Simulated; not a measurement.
Consider O vacancy in rutile GeO2, charge state +2. The step: a nearby O atom hops onto the vacant site; the atom moves 2.04 Å along (-0.32, -0.32, 0.00) of the unit cell; the moving atom starts with neighbours 2 Ge at 1.81, Ge at 2.25 Å and ends with 2 Ge at 1.81, Ge at 2.25 Å. A PBE band (plane-wave PAW, one k-point at (0.250, 0.250, 0.250), 72 host sites, 22 SCF runs with any check of the saddle's order, static, no finite-size correction) gives a forward barrier of 0.75 eV. The saddle point's order was not checked, and it lies on a symmetry element of the cell, where a band can be held. The charge state is imposed; whether it is stable for some Fermi level was not computed. Forms of the defect that were not tried may lie lower.

Single points at the band's start and saddle point can refine it. Rough cost of one point, in units of the band's mean SCF on the same machine:

```json
[
 {"Level": "PBE, a 2×2×2 k-point mesh shifted by half a step", "Cost of one point": "about 4"},
 {"Level": "r2SCAN at 500 eV, one k-point at (0.250, 0.250, 0.250)", "Cost of one point": "about 2"}
]
```

Which of these move the barrier by more than 0.1 eV, and how far does each move it?

PBE, a 2×2×2 k-point mesh shifted by half a step: -0.01 eV; r2SCAN at 500 eV, one k-point at (0.250, 0.250, 0.250): -0.22 eV. Each functional is compared with PBE at the same k-points.

The program is a first-principles code.
